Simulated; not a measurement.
Base system: KNbO3 in the cubic perovskite structure (space group Pm-3m, No. 221; a = 3.986 Å).

Levels (PAW): PBEsol (420 eV, no spin-orbit coupling); HSE06 (420 eV, scalar-relativistic without spin-orbit coupling).

Its gap is 1.53 eV with PBEsol and 2.85 eV with HSE06.

Now apply this change: Na takes the place of K on all its sites, then cell and atoms are relaxed.

With PBEsol the gap becomes 1.64 eV.

If the HSE06 correction stayed the same, what would the HSE06 gap be, and what does the HSE06 run give?

A rigid correction of +1.32 eV gives 2.96 eV. The HSE06 run gives 2.98 eV, so the two effects roughly add.

Single points use the geometry relaxed with PBEsol. HSE06 gaps are upper bounds (no full band path). No phonon test of stability was made. Many cubic perovskites are stable only at high temperature; tilts and polar distortions were not tested. This is not the structure that KNbO3 has at room temperature and ambient pressure.
